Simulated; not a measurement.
## PBE-D3(BJ) against PBEsol-D3(BJ): HfS2, two layers a cell, second turned by 180° and shifted by a/√3 one way, start P6_3mc

Consider HfS2 in the CdI2 type structure (space group P-3m1, No. 164; a = 3.606 Å, c = 5.768 Å; layered, stacked along the Cartesian z axis).

(Cell as relaxed with PBE-D3(BJ).)

Levels (PAW): PBE-D3(BJ) (420 eV, no SOC); PBEsol-D3(BJ) (420 eV, without spin-orbit coupling).

Each level relaxes its own structure.

```csv
base,PBE-D3(BJ),PBEsol-D3(BJ)
volume per atom,21.65 Å³,20.26 Å³
lattice parameter a,360.6 pm,354.7 pm
band gap,0.85 eV,0.45 eV
```

It is then changed as follows: the layers are restacked (two layers a cell, second turned by 180° and shifted by a/√3 one way, start P6_3mc; a/√3 is a third of the long diagonal of a hexagonal layer's cell, and shifts in brackets are in units of the in-plane vectors) and relaxed.

| quantity | PBE-D3(BJ) | PBEsol-D3(BJ) |
|---|---|---|
| energy relative to the base (σ→0) | +5 meV/atom | +9 meV/atom |
| band gap | 0.96 eV | 0.59 eV |
| gap character (in this cell's own zone, which can be folded) | indirect, Γ → M | indirect, Γ → M |

PBE-D3(BJ)'s energy relative to the base lies 4 meV/atom below PBEsol-D3(BJ)'s; PBE-D3(BJ)'s band gap lies 0.377 eV above PBEsol-D3(BJ)'s; the two agree on the gap character. Neither level is exact; PBEsol-D3(BJ) is the comparison here, not a measurement.

Spin-orbit coupling, missing from the scalar runs, can matter with Hf. Whether these cells are dynamically stable was not tested. Labels are those of the standard path for the cell's own space group.
